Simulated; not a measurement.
A junction of SrTiO3 and KTaO3 (cubic perovskite type) with the (001) plane, the lattice of KTaO3, like interfaces with one more closing plane of SrTiO3 has a valence offset of -0.41 eV and a conduction offset of -0.10 eV (KTaO3 less SrTiO3; cell Sr4O24Ti5K4Ta3). Both interfaces are polar, with TiO2 planes against KO planes, and the cell is one electron short of filled valence bands. The offsets are thus those of a hole-doped junction of thin layers, where the holes' charge can bend the potential, and not of an insulating one.

Plane-wave PAW runs of the program at 420 eV without spin–orbit coupling: superlattices relaxed at PBE give the line-up of the potential, and HSE06 the edges of the strained bulks, on coarser meshes and at the points of PBE's edges. Conduction edges are the lowest valleys, and lattices are PBE's, which mostly lie over measured ones. Materials are held in the type named, stable or not, and perovskites are cubic and untilted by symmetry.

The pair is picked from cases where an offset moves by 0.05 eV or more; larger jumps than 0.2 eV per 1 % of strain, or 0.6 eV, are left out as doubtful line-ups.

How do they change on going to the lattice of SrTiO3, all else kept?

The valence offset moves by -0.11 eV to -0.52 eV, and the conduction offset moves by -0.17 eV to -0.27 eV.
